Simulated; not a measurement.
Start of a relaxation of fcc Ni, ferromagnetic (1 1 1) on diamond (1 1 1) (film strained to the substrate, started from cuts of the bulks and a machine-learned relaxation; started ferromagnetic), prepared with a machine-learned potential:

```
CELL_PARAMETERS angstrom
      2.52547     0.00000     0.03245
      1.26273     2.18712     0.01990
      0.53606    -0.68619    24.56917
ATOMIC_POSITIONS crystal
  C  0.98132 0.13732 0.05638
  C  0.65792 0.79768 0.03703
  C  0.26920 0.50166 0.14066
  C  0.94621 0.16144 0.11989
  C  0.56321 0.86177 0.22469
  C  0.23983 0.52165 0.20369
  C  0.86006 0.21999 0.30863
  C  0.53638 0.88028 0.28765
  C  0.15567 0.57922 0.39261
  C  0.83227 0.23987 0.37161
  C  0.45055 0.93660 0.47643
  C  0.12702 0.59760 0.45566
  C  0.74642 0.28854 0.55928
  C  0.42193 0.95012 0.53994
  Ni 0.66705 0.21258 0.63473
  Ni 0.95495 0.54911 0.71727
  Ni 0.24460 0.89653 0.79820
  Ni 0.51803 0.25716 0.87913
  Ni 0.78612 0.63258 0.96160
```
Starting moments (μB, in the order of the record's atoms C C C C C C C C C C C C C C Ni Ni Ni Ni Ni): 0.0 0.0 0.0 0.0 0.0 0.0 0.0 0.0 0.0 0.0 0.0 0.0 0.0 0.0 0.7 0.7 0.7 0.7 0.7.

The numbers are results of PBE (plane waves to 420 eV, PAW), not measurements. Spin–orbit coupling is left out. Its k-point mesh 14×14×1, Fermi–Dirac width 0.05 eV.

Held fixed: cell quantities a, b, gamma; free forces relaxed under 0.04 eV/Å.

Task: What does it relax into, and how much energy is released?

Result: The energy falls by 0.188 eV, and the end has space group C2.

```
CELL_PARAMETERS angstrom
      2.52513    -0.00002     0.05248
      1.26262     2.18711     0.02644
      0.72706    -0.72574    24.86620
ATOMIC_POSITIONS crystal
  C  0.03304 0.09952 0.05817
  C  0.71201 0.75999 0.03951
  C  0.31086 0.46087 0.14233
  C  0.99093 0.12079 0.12201
  C  0.58944 0.82178 0.22548
  C  0.26969 0.48161 0.20486
  C  0.86812 0.18259 0.30849
  C  0.54840 0.84242 0.28783
  C  0.14683 0.54334 0.39146
  C  0.82709 0.20319 0.37085
  C  0.42561 0.90400 0.47431
  C  0.10567 0.56396 0.45399
  C  0.70455 0.26450 0.55681
  C  0.38353 0.92501 0.53815
  Ni 0.65103 0.28924 0.63573
  Ni 0.92965 0.64890 0.71737
  Ni 0.20868 0.00889 0.79816
  Ni 0.48761 0.36966 0.87896
  Ni 0.76598 0.73140 0.96059
```
Starting moments (μB, in the order of the record's atoms C C C C C C C C C C C C C C Ni Ni Ni Ni Ni): 0.0 0.0 0.0 0.0 0.0 0.0 0.0 0.0 0.0 0.0 0.0 0.0 0.0 0.0 0.7 0.7 0.7 0.7 0.7.
